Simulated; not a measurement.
Start from KNbO$_{3}$ in the cubic perovskite structure (space group Pm-3m, No. 221).

```xyz
5
Lattice="3.9865 0.0000 0.0000 0.0000 3.9865 0.0000 0.0000 0.0000 3.9865" Properties=species:S:1:pos:R:3 pbc="T T T"
K      0.0000     0.0000     0.0000
Nb     1.9932     1.9932     1.9932
O      0.0000     1.9932     1.9932
O      1.9932     1.9932     0.0000
O      1.9932     0.0000     1.9932
```

Levels (PAW): PBEsol (420 eV, no spin-orbit coupling); HSE06 (420 eV, scalar-relativistic without spin-orbit coupling).

The geometry is relaxed with PBEsol.

| Quantity | Value |
|---|---|
| PBEsol lowest conduction level above the VBM at special points | Γ 1.53 eV; X 1.65 eV; M 4.27 eV |

Problem. What does HSE06 give at this geometry for the lowest conduction level above the VBM at special points?

Solution. The lowest conduction level above the VBM at special points changes from Γ 1.53 eV; X 1.65 eV; M 4.27 eV to Γ 2.85 eV; X 2.97 eV; M 5.77 eV.

Single points use the geometry relaxed with PBEsol. HSE06 was sampled on its mesh, a few special points and the semilocal edge points, so its gap is an upper bound. The levels and masses belong to the bands next to the band gap. Whether these cells are dynamically stable was not tested. Many cubic perovskites are stable only at high temperature; tilts and polar distortions were not tested. This is not the structure that KNbO3 has at room temperature and ambient pressure.
